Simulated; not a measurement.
N on the 1x1 (100) surface of rock-salt PbS (cut with top plane Pb + S), one in a 2x2 cell, energies for each (72.2 Å²). Energies are against ½ N2(g), without zero-point or thermal terms; each row is named by its start.

Host crystal: rock-salt PbS, with a band gap (PBE, scalar-relativistic without spin-orbit coupling).

Level of theory: PBE (plane waves to 420 eV, PAW).

Set-up: 25 atoms, 5.8 Å thick at the start under the adsorbate (thin: gaps and levels are the slab's own); mesh 3x3x1; 0.01 eV smearing; dipole correction on; 8 atoms held, the rest relaxed; each run with such symmetry as its start has; spin-polarised, no spin-orbit, no U, no dispersion correction.

A negative adsorption energy means that the adsorbate is more stable on the surface than in its reference. Starts that drift may end in the same place. Heights count from the host atoms within 0.3 Å of the top one. Moments of ungapped slabs depend on the mesh.

| starting site | E_ads (eV) | height (Å) | nearest host atom (Å) | bonded to | change of the vacuum step (eV) | lateral drift (Å) | moment (μB) |
|---|---|---|---|---|---|---|---|
| top S | 3.57 | 1.50 | S 1.61 | S | (withheld) | 0.0 | 1.0 |
| top Pb | 4.93 | 2.52 | Pb 2.38 | Pb | (withheld) | 0.0 | 2.8 |
| hollow Pb-Pb-S-S | 4.08 | 0.94 | S 2.13 | 2 Pb | (withheld) | 0.0 | 1.0 |
| bridge Pb-S (span 3.0 Å) (the adsorbate broke or entered a bond of the host) | 3.12 | 1.51 | S 1.65 | Pb + S | 0.60 | 0.7 | 1.0 |

Problem. Fill in the missing entries.

Solution. 
- top S, change of the vacuum step (eV): 0.74
- top Pb, change of the vacuum step (eV): 0.64
- hollow Pb-Pb-S-S, change of the vacuum step (eV): 0.32
